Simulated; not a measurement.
# ZnSiP2: stress against strain

ZnSiP2 (chalcopyrite, I-42d, 18.267 Å³/atom at rest, c along z) under an equal strain ε in the (001) plane with the normal axis free, as in a coherent film. LDA in a plane-wave DFT program (PAW, default set), 420 eV, 9×9×9 Γ-centred mesh, Fermi-Dirac smearing 0.05 eV; ions are relaxed within the symmetry of each cell. Stress is positive for a compressed cell.

Here s stands for strain and y for stress xx.

```csv
strain (%),stress xx (GPa)
-1.50,2.39
-0.75,1.15
0.00,-0.01
0.75,-1.12
1.50,-2.16
3.00,?
```

Q: Using a straight line, estimate the missing y at s = 3.00 from the other rows, showing the fit.

A: Means: s 0, y 0.050. About the means, the sum of products is -8.5275 and the sum of squares of s is 5.6250; the slope is their ratio. Least squares gives y = 0.050 - 1.5160·s. Residuals (row less fit): 0.066, -0.037, -0.060, -0.033, 0.064; standard error 0.070 (degrees of freedom: 3). The slope gives the biaxial elastic modulus of this plane = 152 ± 3 GPa. At the withheld row, y = 0.050 - 1.5160 × 3.00 = -4.498 GPa. The calculation gives -4.06 GPa, 0.438 GPa above the prediction (6.8 % of the range of y in the table). The row lies outside the fitted rows, so this is an extrapolation. From the scatter of the fitted rows alone, a prediction at this place has a standard error of 0.116 GPa, so the miss is 3.8 times that.

One order more, fitted to all 9 runs of the series, follows each within 0.01, so the miss is the next term of a smooth law. Rows are the converged runs of the series near zero and its far end; series whose fitted rows scatter by over a few per cent of the range, as at a crossing or softening among them, aren't shown in this form. Most that stay on the fit to the last digits aren't either.
